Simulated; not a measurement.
A 33-atom cell of Rh interstitial started as a split pair with Rh in fcc Rh, charge 0, off equilibrium (a step of a relaxation). Calculation: PBE, PAW (plane waves to 420 eV). 6×6×6 shifted k-points, no spin polarisation. The relaxation began from host sites. No random moves were made, so the site's symmetry is held. Other starts of this defect can end lower.

```
33
Lattice="7.660 0.000 0.000 0.000 7.660 0.000 0.000 0.000 7.660" Properties=species:S:1:pos:R:3 pbc="T T T"
Rh     0.000     1.846     1.846
Rh     2.012     0.000     2.166
Rh     2.012     2.166     0.000
Rh     0.000     0.000     3.830
Rh     0.000     1.846     5.814
Rh     2.012     0.000     5.494
Rh     1.887     1.970     3.830
Rh     0.000     3.830     0.000
Rh     0.000     5.814     1.846
Rh     1.887     3.830     1.970
Rh     2.012     5.494     0.000
Rh     0.000     3.830     3.830
Rh     0.000     5.814     5.814
Rh     1.887     3.830     5.690
Rh     1.887     5.690     3.830
Rh     3.830     0.000     0.000
Rh     3.830     1.940     1.940
Rh     5.648     0.000     2.166
Rh     5.648     2.166     0.000
Rh     3.830     0.000     3.830
Rh     3.830     1.940     5.720
Rh     5.648     0.000     5.494
Rh     5.772     1.970     3.830
Rh     3.830     3.830     0.000
Rh     3.830     5.720     1.940
Rh     5.772     3.830     1.970
Rh     5.648     5.494     0.000
Rh     3.830     3.830     3.830
Rh     3.830     5.720     5.720
Rh     5.772     3.830     5.690
Rh     5.772     5.690     3.830
Rh    -1.113     0.000     0.000
Rh     1.113     0.000     0.000
```

Problem. Which atoms (counted from 1) feel the largest forces, and how much energy is released by the end of this relaxation?

Solution. 
| atom | Fx | Fy | Fz | size (eV/Å) |
|---|---|---|---|---|
| Rh32 | 1.05 | 0.00 | 0.00 | 1.05 |
| Rh33 | -1.05 | 0.00 | 0.00 | 1.05 |
| Rh13 | 0.00 | -0.17 | -0.17 | 0.25 |
| Rh1 | 0.00 | 0.17 | 0.17 | 0.25 |
| Rh9 | 0.00 | -0.17 | 0.17 | 0.25 |
| Rh5 | 0.00 | 0.17 | -0.17 | 0.25 |
Relaxation lowers the energy by 0.088 eV.
